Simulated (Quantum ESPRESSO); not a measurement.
## Input and output of a self-consistent single point for K2S2NO7 (P-1, 24 atoms in the cell) (Quantum ESPRESSO)

Level of theory: LDA (PZ), GBRV 1.5 ultrasoft (LDA) pseudopotentials (plane waves; Quantum ESPRESSO).

This input was run:

```fortran
&CONTROL
   calculation = 'scf'
   prefix = 'K2S2NO7'
   outdir = './tmp/'
   pseudo_dir = './'
   tprnfor = .true.
   tstress = .true.
/
&SYSTEM
   ibrav = 0
   nat = 24
   ntyp = 4
   ecutwfc = 40
   ecutrho = 200
   occupations = 'smearing'
   smearing = 'gaussian'
   degauss = 0.0099958
/
&ELECTRONS
   conv_thr = 1.0d-10
   mixing_beta = 0.5
/
ATOMIC_SPECIES
O     15.9990  o_lda_v1.2.uspp.F.UPF
S     32.0600  s_lda_v1.4.uspp.F.UPF
N     14.0070  n_lda_v1.2.uspp.F.UPF
K     39.0983  k_lda_v1.4.uspp.F.UPF
ATOMIC_POSITIONS {crystal}
O     0.159000000    0.178000000    0.891000000
O     0.841000000    0.822000000    0.109000000
O     0.150000000    0.506000000    0.776000000
O     0.850000000    0.494000000    0.224000000
S     0.259000000    0.345000000    0.828000000
S     0.741000000    0.655000000    0.172000000
N     0.464000000    0.301000000    0.617000000
N     0.536000000    0.699000000    0.383000000
S     0.689000000    0.175000000    0.625000000
S     0.311000000    0.825000000    0.375000000
O     0.792000000    0.307000000    0.664000000
O     0.208000000    0.693000000    0.336000000
O     0.444000000    0.323000000    0.451000000
O     0.556000000    0.677000000    0.549000000
O     0.785000000    0.105000000    0.443000000
O     0.215000000    0.895000000    0.557000000
O     0.609000000    0.044000000    0.782000000
O     0.391000000    0.956000000    0.218000000
K     0.146000000    0.308000000    0.337000000
K     0.854000000    0.692000000    0.663000000
K     0.278000000    0.807000000    0.924000000
K     0.722000000    0.193000000    0.076000000
O     0.354000000    0.408000000    0.951000000
O     0.646000000    0.592000000    0.049000000
K_POINTS {automatic}
3 3 3  0 0 0
CELL_PARAMETERS {angstrom}
   7.046466000     0.000000000     0.000000000
   1.828868000     6.825429000     0.000000000
   2.872814000     0.289585000     6.761727000
```

Output, abridged:

```
     Message from routine setup:
     using ibrav=0 with symmetry is DISCOURAGED, use correct ibrav instead
     G-vector sticks info
     --------------------
     sticks:   dense  smooth     PW     G-vecs:    dense   smooth      PW
     Sum        2729    2181    613               104813    74983   10955

     bravais-lattice index     =            0
     lattice parameter (alat)  =      13.3159  a.u.
     unit-cell volume          =    2194.6009 (a.u.)^3
     number of atoms/cell      =           24
     number of atomic types    =            4
     number of electrons       =       154.00
     number of Kohn-Sham states=           92
     kinetic-energy cutoff     =      40.0000  Ry
     charge density cutoff     =     200.0000  Ry
     scf convergence threshold =      1.0E-10
     mixing beta               =       0.5000
     number of iterations used =            8  plain     mixing
     Exchange-correlation=  SLA  PZ   NOGX NOGC
                           (   1   1   0   0   0   0   0)

     crystal axes: (cart. coord. in units of alat)
               a(1) = (   1.000000   0.000000   0.000000 )
               a(2) = (   0.259544   0.968632   0.000000 )
               a(3) = (   0.407696   0.041096   0.959591 )

     reciprocal axes: (cart. coord. in units 2 pi/alat)
               b(1) = (  1.000000 -0.267949 -0.413388 )
               b(2) = (  0.000000  1.032384 -0.044214 )
               b(3) = (  0.000000  0.000000  1.042110 )

     ./o_lda_v1.2.uspp.F.UPF
     Pseudo is Ultrasoft + core correction, Zval =  6.0
     Using radial grid of  737 points,  5 beta functions with:
     Q(r) pseudized with  8 coefficients,  rinner =    0.900   0.900   0.900
                                                       0.900   0.900

     ./s_lda_v1.4.uspp.F.UPF
     Pseudo is Ultrasoft + core correction, Zval =  6.0
     Using radial grid of  907 points,  6 beta functions with:
   [... lines left out ...]
        k(    2) = (   0.0000000   0.0000000   0.3473701), wk =   0.1481481
        k(    3) = (   0.0000000   0.3441281  -0.0147380), wk =   0.1481481
        k(    4) = (   0.0000000   0.3441281   0.3326321), wk =   0.1481481
        k(    5) = (   0.0000000   0.3441281  -0.3621081), wk =   0.1481481
        k(    6) = (   0.3333333  -0.0893164  -0.1377962), wk =   0.1481481
        k(    7) = (   0.3333333  -0.0893164   0.2095740), wk =   0.1481481
        k(    8) = (   0.3333333  -0.0893164  -0.4851663), wk =   0.1481481
        k(    9) = (   0.3333333   0.2548117  -0.1525342), wk =   0.1481481
        k(   10) = (   0.3333333   0.2548117   0.1948360), wk =   0.1481481
        k(   11) = (   0.3333333   0.2548117  -0.4999043), wk =   0.1481481
        k(   12) = (   0.3333333  -0.4334445  -0.1230582), wk =   0.1481481
        k(   13) = (   0.3333333  -0.4334445   0.2243120), wk =   0.1481481
        k(   14) = (   0.3333333  -0.4334445  -0.4704283), wk =   0.1481481

     Dense  grid:   104813 G-vectors     FFT dimensions: (  60,  64,  64)

     Smooth grid:    74983 G-vectors     FFT dimensions: (  54,  54,  60)

     Initial potential from superposition of free atoms

     starting charge     151.9887, renormalised to     154.0000
     Self-consistent Calculation

     iteration #  1     ecut=    40.00 Ry     beta= 0.50
     Davidson diagonalization with overlap
     ethr =  1.00E-02,  avg # of iterations =  4.6

     total energy              =    -814.13676353 Ry
     estimated scf accuracy    <       5.30034282 Ry

     iteration #  2     ecut=    40.00 Ry     beta= 0.50
     Davidson diagonalization with overlap
     ethr =  3.44E-03,  avg # of iterations =  3.4

     total energy              =    -816.12346642 Ry
     estimated scf accuracy    <       2.22704995 Ry

     iteration #  3     ecut=    40.00 Ry     beta= 0.50
     Davidson diagonalization with overlap
     ethr =  1.45E-03,  avg # of iterations =  2.0

     total energy              =    -816.47777693 Ry
     estimated scf accuracy    <       0.16711502 Ry

   [... 10 blocks of this kind left out ...]

     iteration # 14     ecut=    40.00 Ry     beta= 0.50
     Davidson diagonalization with overlap
     ethr =  2.85E-12,  avg # of iterations =  2.6

     total energy              =    -816.52726883 Ry
     estimated scf accuracy    <          7.9E-10 Ry

     iteration # 15     ecut=    40.00 Ry     beta= 0.50
     Davidson diagonalization with overlap
     ethr =  5.14E-13,  avg # of iterations =  5.5
     End of self-consistent calculation

          k = 0.0000 0.0000 0.0000 (  9365 PWs)   bands (ev):

   -23.3827 -23.3485 -23.1909 -23.1789 -20.9251 -20.8396 -20.1290 -20.1068
   -18.3945 -18.2991 -16.4354 -16.3999 -15.9531 -15.9266 -15.5337 -15.5298
   -14.9618 -14.9555 -11.2580 -11.2173  -7.7801  -7.6294  -7.3009  -7.2669
    -7.2450  -7.1317  -7.0290  -6.9905  -6.9790  -6.9511  -6.9446  -6.9222
    -6.8581  -6.8359  -4.0772  -4.0554  -3.7565  -3.6953  -3.6693  -3.3018
    -3.2556  -2.8481  -2.3828  -2.3353  -2.1146  -2.0607  -2.0290  -1.9318
    -1.6446  -1.1328  -0.7388  -0.1028   0.0575   0.1341   0.1374   0.1856
     0.3146   0.3832   0.3897   0.6504   0.7830   0.8702   1.0395   1.0417
     1.3587   1.5792   1.6883   1.7753   2.0658   2.0745   2.6594   2.8289
     3.0324   3.0523   3.1380   3.1928   4.4773   4.9613   9.2889  10.2420
    10.3304  10.9168  11.1373  11.2249  11.2517  11.4086  11.5258  11.7623
    11.9387  12.1109  12.4555  12.6896

          k = 0.0000 0.0000 0.3474 (  9392 PWs)   bands (ev):

   -23.3806 -23.3497 -23.1903 -23.1789 -20.9178 -20.8546 -20.1428 -20.0919
   -18.3839 -18.3055 -16.4245 -16.4061 -15.9532 -15.9231 -15.5364 -15.5285
   -14.9641 -14.9503 -11.2967 -11.1987  -7.7301  -7.6222  -7.2998  -7.2435
    -7.2351  -7.1570  -7.0417  -7.0123  -6.9946  -6.9440  -6.9257  -6.9189
    -6.8986  -6.8682  -4.2274  -3.9038  -3.7750  -3.6954  -3.6486  -3.2624
    -3.2186  -2.9158  -2.3844  -2.3425  -2.0963  -2.0603  -2.0466  -1.9062
    -1.5900  -1.1206  -0.6151  -0.2843   0.0026   0.1521   0.1966   0.2124
     0.3330   0.4021   0.4512   0.6647   0.7065   0.8467   0.9939   1.0919
     1.3503   1.5858   1.6285   1.8064   2.0439   2.0835   2.6941   2.8422
     2.9511   3.0218   3.1303   3.1944   4.4830   4.9775   9.5303  10.0344
    10.3464  10.9497  10.9820  11.2327  11.3119  11.4116  11.4513  11.8717
    12.0468  12.2389  12.3756  12.4502

   [... 12 blocks of this kind left out ...]

     the Fermi energy is     4.7280 ev

!    total energy              =    -816.52726883 Ry
     estimated scf accuracy    <          8.8E-11 Ry
     smearing contrib. (-TS)   =      -0.00023561 Ry
   [... lines left out ...]
     atom   12 type  1   force =    -0.04066946   -0.01550398   -0.02436642
     atom   13 type  1   force =    -0.01441570    0.02728397    0.00428194
     atom   14 type  1   force =     0.01441570   -0.02728397   -0.00428194
     atom   15 type  1   force =     0.03092598   -0.16190311   -0.31725860
     atom   16 type  1   force =    -0.03092598    0.16190311    0.31725860
     atom   17 type  1   force =    -0.00085082   -0.10692731    0.11574440
     atom   18 type  1   force =     0.00085082    0.10692731   -0.11574440
     atom   19 type  4   force =     0.00095575    0.00181726   -0.00260624
     atom   20 type  4   force =    -0.00095575   -0.00181726    0.00260624
     atom   21 type  4   force =     0.00417553   -0.01174457    0.00305727
     atom   22 type  4   force =    -0.00417553    0.01174457   -0.00305727
     atom   23 type  1   force =    -0.01086981   -0.08412231    0.01704112
     atom   24 type  1   force =     0.01086981    0.08412231   -0.01704112

     Total force =     1.257739     Total SCF correction =     0.000032

          total   stress  (Ry/bohr**3)                   (kbar)     P=      149.06
   0.00073772  -0.00105821   0.00006285          108.52     -155.67        9.25
  -0.00105821   0.00121845  -0.00006346         -155.67      179.24       -9.33
   0.00006285  -0.00006346   0.00108378            9.25       -9.33      159.43

   JOB DONE.
```

The run converged in 15 iterations, without spin polarisation. The anion of this salt (Fremy's salt) is a radical with one unpaired electron, so a state with spins, such as antiparallel ones on the two anions in the cell, could lie lower. None was tried.

The starting cell comes from a database of published, mostly measured structures (it also holds non-ambient and calculated ones), without a prior relaxation at this level. Its lattice was rescaled by a random factor within 2.5 % of one. Forces reach about 15 eV/Å, the largest on atoms 3 and 4 (O), which sit too close to their S neighbours. With atoms this far from relaxed, the pressure of about 15 GPa doesn't tell how far the cell is from its equilibrium volume.

Cost on one core of a shared machine: roughly 10 min.
